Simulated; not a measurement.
Output of an unnamed-code run (abridged):

```
WARN basis.ecutwfc = 499.3289376138798 eV is below the records' recommended cutoff, and the density's cutoff is lower with it unless basis.ecutrho_ratio is …
WARN dft: RAYON_NUM_THREADS=1 ignored (pool sized by the plan → 1); use --threads N
Pseudopotentials: kind: paw
Pseudopotential: Cd, paw, valence charge 20
Pseudopotential: Ni, paw, valence charge 18
Pseudopotential: N, paw, valence charge 5
Crystal: 5 atoms, lattice volume = 56.991 Å³
Basis set: ecut = 499.3289376138798 eV, 1419 PW (Γ), exchange–correlation on 120×120×120 points (64 copies of the dense FFT grid, shifted against one another)
Bands: 51, of which v1, the nominal top of the filled ones, is band 40 counted from 1 (39 counted from 0)
Symmetry: 48 space group operations
Space group: Pm-3m (ITA 221), of the structure as read, at distance tolerance 3.8e-5 Å
Magnetic group: BNS 221.92 (UNI 1594), of the structure as read, at distance tolerance 3.8e-5 Å
k-points: 20 of 343
PAW frozen core: Cd, regenerated for the run's functional
PAW frozen core: Ni, regenerated for the run's functional
PAW frozen core: N, regenerated for the run's functional
Initial density: superposition of atomic densities (chi_scale 0.1, normalization cell, long waves kept (reshape's long-wave potential 0.02 eV rms))
Starting moments: Σ|m| = 6 μB on 3 of 5 sites
Initial wavefunctions: pseudopotential atomic-orbital guess
Eigensolver: davidson
Functional: x = r2scan, c = r2scan; τ floored in thin density (d = 2e-4 eV/Å³)
iter 1 solved again at ethr=1.91e-3 eV; its pass at ethr=3.10e-3 eV (dr2=1.51e0 eV) is discarded
SCF iter   1: F=—  HF=-26182.466543 eV  |F-HF|=—  |Δ(HF+E_count)|=         —  Δρ=7.48e-2 (↑6.92e-2 ↓7.48e-2)  dr2=1.26e0  dr2_τ=5.35e-2  dr2_m=2.14e0  M=3.508 μB ∫|m|=4.132 μB  β_m=0.72  ethr=1.91e-3  ⟨swp⟩=3.4  Hψ=11021  notcnv=0
Mixer restart at iter 1: flushing history
all-band conjugate gradients solve this SCF's bands
preconditioner: auto → Kerker (q_TF=auto, 2.881 Å⁻¹)
spin=Collinear: Kerker preconditioning applied to the charge; magnetization (m = ρ↑ − ρ↓) channel mixes plain (no charge-response kernel on spin).
SCF iter   2: F=—  HF=-26182.869833 eV  |F-HF|=—  |Δ(HF+E_count)|=   4.03e-1  Δρ=4.66e-2 (↑2.90e-2 ↓4.66e-2)  dr2=5.91e-1  dr2_τ=1.02e-2  dr2_m=4.42e-1  M=3.072 μB ∫|m|=3.817 μB  β_m=1.00  ethr=1.59e-3  ⟨swp⟩=4.2  Hψ=4021  notcnv=0  defer=15  κ⁻¹=1.0e0(r=1)
   [... lines left out ...]
SCF iter  23: F=—  HF=-26189.386374 eV  |F-HF|=—  |Δ(HF+E_count)|=   3.76e-8  Δρ=2.74e-6 (↑9.71e-7 ↓2.74e-6)  dr2=3.83e-9  dr2_τ=1.33e-11  dr2_m=5.91e-10  M=0.000 μB ∫|m|=0.000 μB  β_m=1.00  ethr=3.14e-12  ⟨swp⟩=2.3  Hψ=3657  notcnv=0  defer=122  [...]
SCF iter  24: F=—  HF=-26189.386374 eV  |F-HF|=—  |Δ(HF+E_count)|=   6.74e-9  Δρ=1.68e-6 (↑4.93e-7 ↓1.68e-6)  dr2=1.49e-9  dr2_τ=1.22e-11  dr2_m=4.47e-10  M=0.000 μB ∫|m|=0.000 μB  β_m=1.00  ethr=3.14e-12  ⟨swp⟩=7.8  Hψ=9154  notcnv=0  κ⁻¹=3.5e-7(r=8)
SCF iter  25: F=—  HF=-26189.386374 eV  |F-HF|=—  |Δ(HF+E_count)|=   4.19e-9  Δρ=1.26e-6 (↑4.04e-7 ↓1.26e-6)  dr2=1.33e-9  dr2_τ=6.89e-12  dr2_m=1.56e-10  M=0.000 μB ∫|m|=0.000 μB  β_m=1.00  ethr=1.88e-12  ⟨swp⟩=3.0  Hψ=4715  notcnv=0  κ⁻¹=2.1e-6(r=8)
SCF iter  26: F=-26189.386374 eV  HF=-26189.386374 eV  |F-HF|=6.04e-10  |Δ(HF+E_count)|=   1.80e-9  Δρ=1.02e-6 (↑4.83e-7 ↓1.02e-6)  dr2=1.25e-9  dr2_τ=4.20e-12  dr2_m=5.10e-11  M=0.000 μB ∫|m|=0.000 μB  ethr=1.69e-12  ⟨swp⟩=3.0  Hψ=4841  notcnv=0
SCF 1 converged in 26 iterations: F = -26189.386374 eV  dr2 = 1.25e-9
WARN: the starting moments were not kept: the SCF closed with an absolute magnetisation of 6.9e-5 μB, where they sum to 6 μB in size (3 sites) …
Stability not checked (another_mixer)
SCF converged after 26 iterations
Magnetization: 0.0001 μB (39.5000 up, 39.5000 down)
Absolute magnetization: 0.0001 μB (∫|ρ↑−ρ↓|, with the PAW one-centre terms)
Spin contamination: 0.0000 ħ² per cell (⟨S²⟩ above its minimum at these occupations)
Per-site moments (μB): [-8.67e-7, 1.77e-5, 1.77e-5, 1.77e-5, 8.97e-6]
Free energy (F): -26189.386374 eV
Harris-Foulkes:  -26189.386374 eV  (|F-HF|=6.04e-10)
Internal energy: -26189.284432 eV  (E = F + TS)
E sigma→0 (E₀):  -26189.335403 eV
Entropy (-TS):   -0.101943 eV (-20.389 meV/atom)
Fermi energy:    17.247469 eV
--- Per-component energies (eV) ---
  E_band       = -1287.287171
  E_kinetic    = 1487.328024
  E_local      = -13653.825539  (includes V_loc(G=0)·N_el)
  E_nonlocal   = 2018.583209
  E_hartree    = 5890.456221
  E_xc         = -463.297522
  E_vxc        = -678.890745  (∫ρ·V_xc dr)
  E_paw        = -9181.585921  (= ΣΔE_a)
  E_vpaw       = -2288.838543  (= ΣTr[D̂ρ^β])
   [... lines left out ...]
--- Stress (GPa, compression-positive) ---
       -4.544116       0.000000       0.000000
        0.000000      -4.544116       0.000000
        0.000000       0.000000      -4.544116
  P = ⅓ Tr σ = -4.5441 GPa (-45.441 kbar)
  The stress holds the Pulay correction. Without it, at fixed plane waves, as pw.x and ABINIT print it: P = -4.7651 GPa
--- Band table (eV; the first three rows and the last of 40) ---
  k-point 0 ↑: bands = ["-89.4427", "-89.4323", "-89.4323", "-88.3603", "-48.7561", "-48.7561", "-48.7561", "-48.5028", "-48.5028", "-48.5028", "-48.1940", "-48.1940", "-48.1940", "-48.1937", "-48.1937", "-48.1937", "-0.5658", "7.7965", "7.7965", [...]
  k-point 1 ↑: bands = ["-89.4423", "-89.4328", "-89.4323", "-88.3603", "-48.7559", "-48.7559", "-48.7559", "-48.5022", "-48.5022", "-48.5018", "-48.1954", "-48.1946", "-48.1946", "-48.1941", "-48.1940", "-48.1940", "-0.4894", "7.8171", "7.8478", [...]
  k-point 2 ↑: bands = ["-89.4410", "-89.4340", "-89.4323", "-88.3604", "-48.7555", "-48.7555", "-48.7554", "-48.5010", "-48.5010", "-48.4995", "-48.1991", "-48.1960", "-48.1960", "-48.1943", "-48.1943", "-48.1943", "-0.3080", "7.8638", "7.9268", [...]
  k-point 19 ↓: bands = ["-89.4361", "-89.4356", "-89.4356", "-88.3604", "-48.8076", "-48.7280", "-48.7280", "-48.5069", "-48.5069", "-48.5057", "-48.2130", "-48.2115", "-48.2115", "-48.1754", "-48.1754", "-48.1751", "0.6547", "7.6425", "7.6425", [...]
```

The structure:

```
CELL_PARAMETERS angstrom
      3.84830     0.00000     0.00000
      0.00000     3.84830     0.00000
      0.00000     0.00000     3.84830
ATOMIC_POSITIONS crystal
  Cd 0.00000 0.00000 0.00000
  Ni 0.00000 0.50000 0.50000
  Ni 0.50000 0.00000 0.50000
  Ni 0.50000 0.50000 0.00000
  N  0.50000 0.50000 0.50000
```
Moments meant for the start (each program seeds them in its own way; μB, in the order of the atoms Cd Ni Ni Ni N): 0.0 2.0 2.0 2.0 0.0.

Q: Reconstruct the input of this run.

A: Other spellings and defaults could give the same log, and not every line can be read from it. The input that was run (DFT, r2SCAN, plane waves, default PAW files made with PBE):

Unnamed-code input:
```yaml
# CdNi3N
crystal:
  lattice:
    - [3.848300, 0.000000, 0.000000]
    - [0.000000, 3.848300, 0.000000]
    - [0.000000, 0.000000, 3.848300]
  atoms:
    - { symbol: Cd, position: [0.000000, 0.000000, 0.000000] }
    - { symbol: Ni, position: [0.000000, 0.500000, 0.500000], spin: 2.0 }
    - { symbol: Ni, position: [0.500000, 0.000000, 0.500000], spin: 2.0 }
    - { symbol: Ni, position: [0.500000, 0.500000, 0.000000], spin: 2.0 }
    - { symbol: N, position: [0.500000, 0.500000, 0.500000] }
basis:
  ecutwfc: 36.7 Ry
kpoints:
  mp_grid: { grid: [7, 7, 7] }
hamiltonian:
  xc: r2scan
  pseudopotentials: { kind: paw }
magnetization:
  spin_polarized: true
scf:
  occupations: { method: fermi_dirac, width: 0.0073 Ry }
output:
  forces: true
  eigenvalues: true
  stress: true
```

The starting cell comes from a database of published, mostly measured structures (it also holds non-ambient and calculated ones), without a prior relaxation at this level. The starting moments vanished: the run ended non-magnetic, which need not be the lowest state. The program warned that a starting moment was not kept. With a pressure of about -5 GPa the cell is away from its equilibrium volume at this level. The unnamed code's pressure includes its estimate of the finite-basis (Pulay) stress. The cutoff lies below the one recommended for these files.

The unnamed code is a first-principles code.
